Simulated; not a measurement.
The reference is AlN in the wurtzite structure (space group P6_3mc, No. 186; a = 3.114 Å, c = 4.983 Å).

Computed with PBEsol/PAW, scalar-relativistic without spin-orbit coupling.

One thing is altered: every lattice vector is shortened by 3.00 %; the atoms relax in the strained cell.

Task: Predict the new mean gap deformation potential ΔEg/Δln V.

Result: The mean gap deformation potential ΔEg/Δln V is -8.9 eV.

Task: Estimate the effect on the electron mass.

Result: The electron mass comes out as 0.33 mₑ (at Γ).

Masses are band curvatures over ±0.01 Å⁻¹ around the edge. Gaps are Kohn–Sham eigenvalue differences; semilocal functionals usually give less than the measured gap. Whether these cells are dynamically stable was not tested.
